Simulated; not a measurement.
# A computed series for Ge: alloy series

Consider Ge in the diamond structure (space group Fd-3m, No. 227).

```
Ge
1.0
    0.00000     2.83720     2.83720
    2.83720     0.00000     2.83720
    2.83720     2.83720     0.00000
Ge
2
Direct
  0.50000   0.50000   0.50000
  0.75000   0.75000   0.75000
```

The other end (x = 1) is Si in the diamond structure (space group Fd-3m, No. 227): 20.17 Å³/atom, gap 0.78 eV (both r2SCAN).

Si replaces a fraction x of Ge; each row is one arrangement (x, atoms in the cell, starting space group or random), fully relaxed.

Levels (PAW): r2SCAN (500 eV, no spin-orbit coupling); HSE06 (420 eV, no spin-orbit coupling).

Band gaps by level, all at the geometries relaxed with r2SCAN:

```
case                          r2SCAN    HSE06
---------------------------  -------  -------
base                         0.36 eV  0.77 eV
x(Si) = 0.25, 8 atoms, Pmma  0.55 eV  0.91 eV
x(Si) = 0.5, 8 atoms, Cm     0.73 eV  1.05 eV
x(Si) = 0.625, 8 atoms, Cm   0.76 eV  1.10 eV
```

Single points use the geometry relaxed with r2SCAN. HSE06 gaps are upper bounds (no full band path). Each cell is one ordered arrangement of few atoms, which overstates ordering effects compared with a random alloy. Whether these cells are dynamically stable was not tested. The real Ge has an indirect gap at ambient pressure; r2SCAN (direct gap at Γ) and HSE06 both order its close-lying valleys differently here.
